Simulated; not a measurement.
Base system: Mg₂Ge in the anti-fluorite structure (space group Fm-3m, No. 225; a = 6.421 Å). Axes: x, y, z lie along the cube axes.

Calculations: PBE (PAW, no spin-orbit coupling).

For the base:

The band gap is 0.17 eV. The shortest interatomic distance is 5.254 bohr.

Perturbation: a pure shear with ε_xy = ε_yx = 0.0143, atoms relaxed at fixed cell.

### Question
Predict the new band gap, energy relative to the base and shortest interatomic distance.

### Answer
The band gap changes from 0.17 eV to zero; the energy grows by 2.3 meV/atom; the shortest interatomic distance shrinks by 0.041 bohr to 5.213 bohr.

The cells carry an imposed strain or load. Stability against distortions was not tested. All final runs are without spin polarisation. A zero or small gap of Mg2Ge can be the functional's error rather than a property of the material.
